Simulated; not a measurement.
For CsCl-type AlRh, PBE (PAW) gives:

| Property | Result |
|---|---|
| lattice parameter a | 3.001 Å |
| cohesive energy | 5.66 eV/atom |

**Question.** What does r²SCAN (PAW) give for the same quantities?

**Answer.** 
- lattice constant a: 2.977 Å (drops by 0.8 %)
- cohesive energy: 5.68 eV/atom (hardly moves)

Changes are worked out from the printed values.

Unless a cell is named, each level is at its own relaxed cell (PBE 13.52, r²SCAN 13.20 Å³/atom).

Caveats: the relaxation could not lower the start's symmetry, so the cell can be a saddle point above a distorted one (PBE, r²SCAN). The program's density-functional and Hartree–Fock values are scalar-relativistic unless marked +SOC, with PAW data made under PBE.
